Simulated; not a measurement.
Start of a relaxation of MoTe2 on TaSe2 (TaSe2 trigonal-prismatic (1H); MoTe2 trigonal-prismatic (1H); facing atoms over hollows or bridges; layers strained to one cell):

```xyz
6
Lattice="3.4374 0.0000 0.0000 -1.7187 2.9769 0.0000 0.0000 0.0000 28.0800" Properties=species:S:1:pos:R:3 pbc="T T T"
Se     1.7187     0.9923     9.0000
Ta     0.0000     1.9846    10.6800
Se     1.7187     0.9923    12.3600
Te     0.0000     1.9846    15.4600
Mo     1.7187     0.9923    17.2700
Te     0.0000     1.9846    19.0800
```

The numbers are results of PBE+D3(BJ) (plane waves to 420 eV, PAW), not measurements. No spin–orbit coupling; the runs are not spin-polarised. Its k-point mesh 15×15×1, Fermi–Dirac width 0.05 eV. A dipole correction is on.

Held fixed: the whole cell; free forces relaxed under 0.012 eV/Å.

Question: What does it relax into, and how much energy is released?

Answer: The energy falls by 0.017 eV, and the end has space group P3m1, which the start had and the run cannot lower; the largest move of an atom within the cell is 0.037 Å (Te6).

```xyz
6
Lattice="3.4374 0.0000 0.0000 -1.7187 2.9769 0.0000 0.0000 0.0000 28.0800" Properties=species:S:1:pos:R:3 pbc="T T T"
Se     1.7187     0.9923     8.9963
Ta     0.0000     1.9846    10.6806
Se     1.7187     0.9923    12.3540
Te     0.0000     1.9846    15.4278
Mo     1.7187     0.9923    17.2744
Te     0.0000     1.9846    19.1168
```
